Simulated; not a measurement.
Cell and atoms of amorphous Hf18O35H:

```
CELL_PARAMETERS angstrom
      8.67628    -0.21439    -0.03231
     -0.21439     8.90644    -0.07935
     -0.03231    -0.07935     8.94609
ATOMIC_POSITIONS crystal
  Hf 0.51423 0.73986 0.34899
  Hf 0.64890 0.89602 0.81205
  Hf 0.93750 0.83539 0.52769
  Hf 0.05359 0.25831 0.45574
  Hf 0.74078 0.45926 0.24739
  Hf 0.25260 0.96986 0.25836
  Hf 0.41840 0.67078 0.97940
  Hf 0.35769 0.38325 0.23488
  Hf 0.87538 0.87650 0.17388
  Hf 0.69109 0.11074 0.42643
  Hf 0.89661 0.63722 0.89435
  Hf 0.23847 0.61872 0.58719
  Hf 0.56759 0.11527 0.10885
  Hf 0.04765 0.03761 0.87244
  Hf 0.33391 0.98879 0.64119
  Hf 0.76252 0.26027 0.84296
  Hf 0.62364 0.54945 0.65495
  Hf 0.20374 0.37329 0.83822
  O  0.79059 0.74310 0.68379
  O  0.70505 0.32441 0.05053
  O  0.86738 0.62456 0.12414
  O  0.04670 0.86473 0.32551
  O  0.39895 0.83906 0.81401
  O  0.13727 0.33926 0.27318
  O  0.03108 0.63792 0.51136
  O  0.62947 0.65879 0.88368
  O  0.90982 0.07331 0.50198
  O  0.23661 0.10362 0.45954
  O  0.56802 0.00281 0.60342
  O  0.10572 0.89748 0.69423
  O  0.34180 0.15748 0.13766
  O  0.33572 0.77653 0.16500
  O  0.32185 0.81651 0.48006
  O  0.35886 0.53688 0.41442
  O  0.25267 0.14957 0.79383
  O  0.00264 0.26686 0.90589
  O  0.53918 0.57310 0.17851
  O  0.78148 0.07692 0.20588
  O  0.87344 0.85827 0.94078
  O  0.57414 0.11069 0.88520
  O  0.56202 0.28206 0.30371
  O  0.39830 0.51472 0.74115
  O  0.11787 0.59727 0.84717
  O  0.74316 0.84622 0.37754
  O  0.50216 0.98354 0.30436
  O  0.14623 0.38854 0.61712
  O  0.66873 0.57337 0.43586
  O  0.32202 0.45371 0.02274
  O  0.61679 0.30132 0.63993
  O  0.83915 0.32288 0.39670
  O  0.83671 0.06133 0.77471
  O  0.08696 0.98646 0.08513
  O  0.81751 0.46523 0.76054
  H  0.51530 0.25369 0.65752
```

Methods: PBE, scalar-relativistic without spin-orbit coupling; r2SCAN, scalar-relativistic without spin-orbit coupling; HSE06, scalar-relativistic without spin-orbit coupling. Neutral PBE cell, which sets geometry, pressure and energy: sampling: a 2×2×2 Γ-centred mesh; Fermi-Dirac width 0.02 eV; collinear spin, started from a total moment of 1 μB. The usual formal charges leave 3 electrons over, so the level spacing at the Fermi energy parts defect or band states and needn't be the band gap. In the spin-polarised cell the level spacing at the Fermi energy can part levels of unlike spin. Exact exchange is cut at the faces of this 9 Å cell, which leaves hybrid gaps a finite-size error.

A CHGNet melt-quench gave the starting glass, which DFT then relaxed. O atoms were pushed apart during the dynamics, to hinder bonds among them. The hot cell started wider than the set density and was brought back towards it in steps. It is the lowest in DFT energy of 2 quenches. It is a model cell: composition and starting density were chosen by hand, and all elements were melted together. No dispersion term was used. The simulated quench is rapid and tends to freeze in more defects than a deposited or slowly cooled glass has. A cell of this size samples the disorder only roughly. The volume was held where the preparation left it and the shape relaxed.

Q: Give the pressure, the energy against reference phases and the spacing of the highest filled and lowest empty levels.

A: 
```json
{
  "Pressure on a 2×2×2 Γ-centred mesh": "1.70 GPa",
  "Largest force and stress component on that mesh (the relaxation ran on the zone centre alone)": "0.22 eV/Å and 1.8 GPa",
  "Energy relative to monoclinic HfO2 + H2 gas + hcp Hf (lowest mix at this level among the phases computed, not always the ambient ones)": "215 meV/atom",
  "Level spacing at the Fermi energy on a 2×2×2 Γ-centred mesh (PBE)": "0.66 eV",
  "Level spacing at the Fermi energy at the zone centre (PBE)": "0.77 eV",
  "Level spacing at the Fermi energy at the zone centre (r2SCAN)": "1.09 eV",
  "Level spacing at the Fermi energy at the zone centre (HSE06)": "1.63 eV",
  "Distance between the nearest levels spread over more than a fifth of the atoms or a third of the atoms of their main element (six at least) (PBE, zone centre)": "0.77 eV",
  "net_moment": "1.00 μB"
}
```

Q: At PBE and the zone centre, how localised are the states just below and above the Fermi level (participation number: the atoms over which a state spreads)?

A: The highest filled state is spread over 11.9 atoms' worth, largest on Hf17, with weights by element (charge in smoothed Voronoi cells) Hf 0.59, O 0.40, H 0.00. The lowest empty state is spread over 15.0 atoms' worth, largest on Hf17, with weights by element (charge in smoothed Voronoi cells) Hf 0.60, O 0.40, H 0.01.

Cut-offs for bonds: Hf-Hf 3.34 Å, Hf-O 2.72 Å, Hf-H 2.27 Å, O-O 1.58 Å, O-H 1.16 Å, H-H 0.90 Å. Two cations that share two anions don't count as bonded, nor two that share one unless they lie closer than Hf-Hf 3.25 Å.

Added carriers, by PBE, scalar-relativistic without spin-orbit coupling on the zone centre alone. Charged cells keep the cell fixed and stand in a uniform background, with no image correction, at a width of 0.01 eV; where the count is odd the moment is locked at 1 μB, unless the neutral cell bore moments. Each starts from the undistorted neutral geometry alone. PBE's self-interaction favours spread-out carriers, so it can miss traps that a hybrid finds.

Q: What happens at PBE when the cell takes an extra electron and the atoms relax?

A: Relaxation lowers the charged cell by 0.33 eV. The largest moves are Hf1 0.16 Å, Hf12 0.15 Å, O25 0.11 Å, O23 0.11 Å. No bond crosses its cut-off with a change of over 0.15 Å (metal-metal contacts aside). Made neutral again at that geometry, the cell lies +0.36 eV from the neutral start.

Q: What happens at PBE when the cell takes a hole and the atoms relax?

A: Relaxation lowers the charged cell by 0.64 eV. The largest moves are O19 0.44 Å, O33 0.40 Å, O34 0.37 Å, O24 0.31 Å. Bonds broken: Hf6-O33, Hf10-O44, Hf11-O19, Hf12-O43. Made neutral again at that geometry, the cell lies +0.45 eV from the neutral start.

Q: What happens at PBE when the cell takes two holes and the atoms relax?

A: Relaxation lowers the charged cell by 1.15 eV. The largest moves are O19 0.44 Å, O33 0.38 Å, O44 0.35 Å, O34 0.35 Å. The neutral cell had unpaired spins already, so no single level is told as the carrier's. Bonds broken: Hf6-O33, Hf10-O44, Hf11-O19. Made neutral again at that geometry, the cell lies +0.88 eV from the neutral start.

A PBE run started with 1 μB on atoms that lack a bond or may hold spare charge kept moments, at no lower energy.
